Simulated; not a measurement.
Start from MgF₂ in the rutile structure (space group P4_2/mnm, No. 136; a = 4.6389 Å, c = 3.0624 Å). Axes: x, y, z lie along a, b, c of the conventional cell.

Now apply this change: uniaxial stress, 8 GPa tension along x, with the cell and atoms free to relax against it.

Levels (PAW): PBEsol (420 eV, scalar-relativistic without spin-orbit coupling); r2SCAN (500 eV, no spin-orbit coupling); HSE06 (420 eV, no spin-orbit coupling).

One geometry, relaxed with PBEsol, under each level:

```csv
level,band gap,lowest conduction level above the VBM at special points,pressure
PBEsol,6.70 eV,Γ 6.70 eV; Y 8.87 eV; X 9.27 eV; S 10.72 eV,-2.67 GPa
r2SCAN,7.76 eV,Γ 7.76 eV; Y 9.96 eV; X 10.35 eV; S 11.87 eV,-3.98 GPa
HSE06,?,?,–
```

Q: Give the withheld HSE06 results.

A: 
- HSE06, band gap: 9.13 eV
- HSE06, lowest conduction level above the VBM at special points: Γ 9.13 eV; Y 11.35 eV; X 11.75 eV

Single points use the geometry relaxed with PBEsol. Their cutoffs differ, which shifts pressures a little. Load acts through the strain it causes; cell and atoms are relaxed under it. Beyond what the load breaks, stability against distortions was not tested. The base started in Pnnm and relaxed to P4_2/mnm at this level. Labels are those of the standard path for the strained cell's own space group (Pnnm), whose axes are ordered differently: Y lies along the pulled x axis and X along y.
